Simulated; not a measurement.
**Point defects in hypothetical Fmmm Ga**

Base system: a 12-atom supercell of Ga (space group Fmmm, No. 69; conventional cell, not the supercell: a = 2.787 Å, b = 5.032 Å, c = 10.367 Å; a hypothetical phase, not in the database extracts checked) at its relaxed geometry.

One neutral defect a cell, atoms relaxed at fixed cell.

Method: PBE-D3(BJ), PAW, 420 eV (no spin-orbit coupling).

```json
[
 {"variant": "perfect supercell", "largest displacement of a host atom from its site in the perfect cell": "–", "pressure": "0.0 GPa"},
 {"variant": "H interstitial (started 1.96 Å from the nearest host atom)", "largest displacement of a host atom from its site in the perfect cell": "0.33 Å", "pressure": "1.6 GPa"},
 {"variant": "Tl on a Ga site", "largest displacement of a host atom from its site in the perfect cell": "0.81 Å", "pressure": "3.8 GPa"},
 {"variant": "Ga interstitial (started 1.91 Å from the nearest host atom)", "largest displacement of a host atom from its site in the perfect cell": "___", "pressure": "___"},
 {"variant": "Al on a Ga site, symmetric start", "largest displacement of a host atom from its site in the perfect cell": "0.28 Å", "pressure": "-0.4 GPa"},
 {"variant": "Li interstitial (started 1.96 Å from the nearest host atom)", "largest displacement of a host atom from its site in the perfect cell": "1.94 Å", "pressure": "4.1 GPa"}
]
```

Question: Complete the table.

Answer: 
- Ga interstitial (started 1.91 Å from the nearest host atom), largest displacement of a host atom from its site in the perfect cell: 1.16 Å
- Ga interstitial (started 1.91 Å from the nearest host atom), pressure: 6.5 GPa

The cell is small, so the values are those of an ordered compound at a high defect concentration; dilute-limit values will differ. Host displacements above 1 Å mean that the host itself rearranged, not just that it relaxed locally around the defect. The perfect supercell was kept symmetric and not tested for stability against such rearrangement. Defects with a symmetric start kept the site's symmetry and may sit on a saddle; the others started slightly shaken. The base started in Cmce and relaxed to Fmmm at this level. The final runs are not spin-polarised.
